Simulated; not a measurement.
Base system: MgSe in the rock salt structure (space group Fm-3m, No. 225; a = 5.450 Å). Axes: x, y, z lie along the cube axes.

Now apply this change: uniaxial strain ε_zz = +1.47 %, all other strain components held at zero; the atoms relax in the strained cell.

Levels (PAW): PBEsol (420 eV, scalar-relativistic without spin-orbit coupling); PBEsol+SOC (420 eV, with spin-orbit coupling).

The geometry is relaxed with PBEsol.

PBEsol valence-band top at Γ: 0.00, -0.07, -0.07 eV
PBEsol lowest conduction level above the VBM at special points: X 1.69 eV; M 1.75 eV; Γ 2.36 eV; S₀ 3.04 eV
PBEsol hole mass: 0.15 mₑ along z, 0.80 mₑ across (at Γ)

With PBEsol+SOC at the same geometry, the valence-band top at Γ (three highest Kramers pairs, from the VBM) goes from 0.00, -0.07, -0.07 eV to 0.00, -0.05, -0.46 eV; the lowest conduction level above the VBM at special points becomes X 1.57 eV; M 1.63 eV; Γ 2.25 eV; S₀ 2.92 eV (PBEsol: X 1.69 eV; M 1.75 eV; Γ 2.36 eV; S₀ 3.04 eV); the hole mass becomes 0.18 mₑ along z, 0.49 mₑ across (at Γ) (PBEsol: 0.15 mₑ along z, 0.80 mₑ across (at Γ)).

Single points use the geometry relaxed with PBEsol. The spin-orbit shifts are approximate. The levels and masses belong to the bands next to the band gap. Masses are band curvatures over ±0.01 Å⁻¹ around the edge. Whether these cells are dynamically stable was not tested. k-point labels follow each cell's own Brillouin zone.
